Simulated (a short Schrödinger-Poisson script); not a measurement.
Symmetric double-gate stack, SiO2 on p-type Si(100)

Stack: symmetric double-gate stack, SiO2 on p-type Si(100), at 300 K.

```
layer  material  thickness (nm)  Na (cm⁻³)
-----  --------  --------------  ---------
1          SiO2             2.8          -
2            Si               2       1e18
3          SiO2             2.8          -
```

Constants are typed, rounded textbook-type inputs, not results; the design itself was drawn at random and stands for no fabricated device. SiO2: permittivity 3.9, conduction-band edge (eV) 3.15, gap (eV) 9, electron mass (mₑ) 0.5. Si: permittivity 11.7, conduction-band edge (eV) 0, gap (eV) 1.124, Nv at 300 K (cm⁻³) 3.1e19.

Channel valleys (confinement mass, in-plane density-of-states mass, number): Δ2 0.916, 0.19, 2; Δ4 0.19, 0.417, 4. At the gates, both at one voltage, the conduction-band edge of layer 1 lies 3.18 eV − eVg above the Fermi level of the channel. Gaps are held at their typed values at every temperature. Mesh 0.03 nm at interfaces.

From a short Schrödinger-Poisson script (our own, NumPy): 1D Poisson equation in equilibrium, electrons quantum, Hartree (BenDaniel-Duke, 12 states a valley, the channel's in-plane mass for all, wave functions ending at the dielectric), parabolic valleys, classical holes, full ionisation, no traps, pinning or gate leakage.

| Vg (V) | electrons (cm⁻²) | C (μF/cm²) | Δ2 E0 (meV) | Δ2 E1 (meV) | Δ4 E0 (meV) | Δ4 E1 (meV) |
|---|---|---|---|---|---|---|
| -0.2 | 6.25e6 | < 0.003 | 346.3 | 653.7 | 738.4 | 2220.9 |
| -0.1 | 2.99e8 | < 0.003 | 246.3 | 553.7 | 638.4 | 2121.0 |
| 0 | 1.38e10 | 0.0837 | 147.2 | 454.6 | 539.3 | 2021.9 |
| 0.1 | 2.97e11 | 1.01 | 66.9 | 374.1 | 459.0 | 1941.3 |
| 0.2 | 1.18e12 | 1.69 | 28.4 | 334.7 | 420.5 | 1901.9 |
| 0.3 | 2.32e12 | 1.91 | 7.2 | 312.3 | 399.2 | 1879.6 |
| 0.4 | 3.54e12 | 1.99 | -8.1 | 295.9 | 384.0 | 1863.2 |
| 0.5 | 4.80e12 | 2.04 | -20.6 | 282.2 | 371.5 | 1849.4 |
| 0.6 | 6.08e12 | 2.06 | -31.6 | 269.9 | 360.5 | 1837.2 |
| 0.7 | 7.37e12 | 2.08 | -41.7 | 258.6 | 350.4 | 1825.8 |
| 0.8 | 8.67e12 | 2.09 | -51.3 | 247.7 | 340.8 | 1815.0 |
| 0.9 | 9.98e12 | 2.10 | -60.5 | 237.3 | 331.7 | 1804.6 |
| 1 | 1.13e13 | 2.10 | -69.4 | 227.1 | 322.8 | 1794.5 |
| 1.1 | 1.26e13 | 2.11 | -78.2 | 217.1 | 314.0 | 1784.5 |
| 1.2 | 1.39e13 | 2.11 | -86.8 | 207.2 | 305.4 | 1774.6 |
| 1.3 | 1.52e13 | 2.11 | -95.4 | 197.5 | 296.9 | 1764.9 |
| 1.4 | 1.66e13 | 2.11 | -103.8 | 187.7 | 288.5 | 1755.2 |
| 1.5 | 1.79e13 | 2.12 | -112.3 | 178.1 | 280.1 | - |

Gate voltages with under 1e6 electrons/cm² are left out.

Subbands count from the Fermi level; a dash marks a level above the dielectric's band edge. The capacitance is that of both gates.
